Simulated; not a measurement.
Start from BP in the zinc blende structure (space group F-43m, No. 216; a = 4.5484 Å). Axes: x, y, z lie along the cube axes.

The values are results of Kohn–Sham DFT with the PBE functional, run with PAW and 420 eV plane waves, without spin-orbit coupling, not measurements.

Base values:

```
Item                                Result
---------------------  -------------------
Valence-band top at Γ  0.00, 0.00, 0.00 eV
Smallest direct gap                3.39 eV
```

Now apply this change: compressive biaxial strain of 2.08 % in the plane normal to [111], as in epitaxy on a mismatched substrate; the out-of-plane cell vector and the atoms relax.

Task: Estimate the effect on the valence-band top at Γ.

Result: The valence-band top at Γ (three highest levels, from the VBM) becomes 0.00, 0.00, -0.25 eV (base: 0.00, 0.00, 0.00 eV).

Task: How does this affect the smallest direct gap?

Result: The smallest direct gap falls by 0.336 eV to 3.06 eV.

Task: Estimate the effect on the out-of-plane strain.

Result: The out-of-plane strain amounts to +0.42 %.

No phonon test of stability was made.
